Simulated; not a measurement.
ZrCl4 (P2/c, No. 13) was calculated with PBEsol (PAW).

Settings: plane-wave cutoff 500 eV, 8×6×8 k mesh (along the axes of the cell as run), gaussian smearing 0.02 eV, scalar-relativistic PAW data made under PBE.

Cell (relaxed at this level):

```cif
data_Cl8Zr2
_chemical_formula_sum 'Zr2 Cl8'
_space_group_name_H-M_alt 'P2/c'
_space_group_IT_number 13
_space_group_name_Hall '-P 2yc'
_cell_length_a 6.61595
_cell_length_b 7.79963
_cell_length_c 6.20974
_cell_angle_alpha 90.000
_cell_angle_beta 107.380
_cell_angle_gamma 90.000
loop_
_space_group_symop_operation_xyz
  'x, y, z'
  '-x, -y, -z'
  '-x, y, -z+1/2'
  'x, -y, z+1/2'
loop_
_atom_site_label
_atom_site_type_symbol
_atom_site_symmetry_multiplicity
_atom_site_Wyckoff_symbol
_atom_site_fract_x
_atom_site_fract_y
_atom_site_fract_z
_atom_site_occupancy
Zr1 Zr 2 e 0.00000 0.15637 0.25000 1
Cl1 Cl 4 g 0.24450 0.34641 0.47080 1
Cl2 Cl 4 g 0.21572 0.10124 0.99073 1
```

Question: What does this level give for the band gap?

Answer: 
* **band gap**: 3.69 eV (on the SCF k mesh)

Note: the volume lies 10 % above that of the published cell; the cell has widely spaced layers and the level no dispersion term, so their spacing and the moduli can rest on weak binding.

Spin–orbit coupling is not included.

Static lattice: no zero-point or thermal effects.

The result took about 17 core-minutes (a rough figure).
